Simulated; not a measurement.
KBr: band gap against strain

KBr (rock salt, Fm-3m, 37.688 Å³/atom at rest) under an equal strain ε in the (111) plane with the normal axis free, as in a coherent film. PBE in a plane-wave DFT program (PAW, default set), 420 eV, 9×9×9 Γ-centred mesh, Fermi-Dirac smearing 0.05 eV; ions are relaxed within the symmetry of each cell. Gaps are the smallest over the k-mesh and a band path, without spin-orbit coupling; in all rows the valence edge lies at Γ and the conduction edge at Γ.

Here s stands for strain and Eg for gap.

| strain (%) | gap (eV) |
|---|---|
| -2.50 | ? |
| -1.25 | 4.323 |
| -0.83 | 4.320 |
| -0.42 | 4.316 |
| 0.00 | 4.311 |

Taking a straight line for Eg over the 4 complete rows: Means: s -0.62500, Eg 4.3175. About the means, the sum of products is -0.0083200 and the sum of squares of s is 0.86530; the slope is their ratio. Least squares gives Eg = 4.3115 - 0.00962·s. Residuals (row less fit): -0.0005, 0.0005, 0.0005, -0.0005; standard error 0.0007 (degrees of freedom: 2). Over these rows the gap moves by -0.96 ± 0.08 eV per unit strain.

### Question
What does the fit predict for Eg at s = -2.50, and how far is the calculated value from it?

### Answer
Eg = 4.3115 - 0.00962 × (-2.50) = 4.3355 eV. The calculation gives 4.330 eV, 0.0055 eV below the prediction (28.9 % of the range of Eg in the table). The row lies outside the fitted rows, so this is an extrapolation. From the scatter of the fitted rows alone, a prediction at this place has a standard error of 0.0016 eV, so the miss is 3.4 times that.

One order more, fitted to all 7 runs of the series, follows each within 0.001, so the miss is the next term of a smooth law. Spin-orbit coupling is left out, which can shift this property for KBr. Rows are the converged runs of the series near zero and its far end; series whose fitted rows scatter by over a few per cent of the range, as at a crossing or softening among them, aren't shown in this form. Most that stay on the fit to the last digits aren't either.
